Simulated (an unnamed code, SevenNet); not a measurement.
For L1₀ (CuAu-type) TiAl, the machine-learned potential SevenNet-0 (trained on PBE and PBE+U data) gives:

* **equilibrium lattice constant a**: 2.829 Å
* **lattice parameter c**: 4.054 Å
* **elastic constant C44**: 40.4 GPa
* **polycrystal shear modulus**: 23.8 GPa
* **formation enthalpy**: -0.463 eV/atom

What does HSE06 in the unnamed code (PAW) give for the same quantities?


- lattice constant a: 2.801 Å (decreases by 1.0 %)
- lattice parameter c: 4.088 Å (goes up by 0.8 %)
- elastic constant C44: 125 GPa (rises by 210 %)
- Voigt–Reuss–Hill shear modulus: 84.5 GPa (increases by 260 %)
- formation enthalpy: -0.451 eV/atom (moves by +0.012 eV/atom)

For comparison: lattice constant a 2.826 Å (measured, temperature not stated, not corrected to a static lattice, P4/mmm two-atom cell, a_fct/√2; as tabulated in Zope and Mishin (2003), arXiv:cond-mat/0306298); lattice parameter c 4.077 Å (measured, temperature not stated, no zero-point or thermal correction; as tabulated in Zope and Mishin (2003), arXiv:cond-mat/0306298); elastic constant C44 109 GPa (measured, 0 K, extrapolated to 0 K, Ti-56 at.% Al crystal; axes of the face-centred tetragonal cell; as tabulated in Qi et al. (2023), arXiv:2305.11825); formation enthalpy -0.38 eV/atom (measured, temperature not stated, no zero-point or thermal correction; as tabulated in Zope and Mishin (2003), arXiv:cond-mat/0306298).

Changes are worked out from the printed values.

Each level is at its own relaxed cell (SevenNet-0 16.22, HSE06 16.03 Å³/atom). The HSE06 lattice constants above come from a 10×10×6 k mesh. The HSE06 elastic constants (12×12×8 mesh) use the cell of another HSE06 relaxation, with a 2.810 Å and c 4.059 Å. The two relaxations differ in c by nearly as much as HSE06 differs from SevenNet-0, so the size of the small shift in c is not resolved. In both, a is shorter than with SevenNet-0.

The crystal itself was run without spin with HSE06; a magnetic state was not tried in these runs.

Caveats: exact exchange on metals is sensitive to the k mesh and can open a false gap (HSE06); hybrids on metals are sensitive to the k mesh (HSE06); the run warned that the count of filled bands differs between k points (HSE06). The unnamed code's density-functional and Hartree–Fock values are scalar-relativistic unless marked +SOC, with PAW data made under PBE.

The unnamed code is an electronic-structure program.
